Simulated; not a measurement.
Consider BaTiO$_{3}$ in the cubic perovskite structure (space group Pm-3m, No. 221; a = 3.9699 Å).

Now apply this change: hydrostatic tension (pressure −1 GPa).

Levels (PAW): PBEsol (420 eV, spin-orbit coupling left out); r2SCAN (500 eV, no SOC); HSE06 (420 eV, scalar-relativistic without spin-orbit coupling).

One geometry, relaxed with PBEsol, under each level:

| level | band gap | lowest conduction level above the VBM at special points | pressure |
|---|---|---|---|
| PBEsol | 1.80 eV | Γ 1.80 eV; X 1.95 eV; M 3.66 eV; R 4.35 eV | -1.00 GPa |
| r2SCAN | 2.20 eV | Γ 2.20 eV; X 2.33 eV; M 3.98 eV; R 4.67 eV | 2.35 GPa |
| HSE06 | ? | ? | – |

Question: Give the withheld HSE06 results.

Answer: 
- HSE06, band gap: 3.26 eV
- HSE06, lowest conduction level above the VBM at special points: Γ 3.26 eV; X 3.41 eV; M 5.25 eV

Single points use the geometry relaxed with PBEsol. Their cutoffs differ, which shifts pressures a little. HSE06 was sampled on its mesh, a few special points and the semilocal edge points, so its gap is an upper bound. Load acts through the strain it causes; cell and atoms are relaxed under it. No phonon test of stability was made. The final runs are not spin-polarised. Many cubic perovskites are stable only at high temperature; tilts and polar distortions were not tested. This is not the structure that BaTiO3 has at room temperature and ambient pressure.
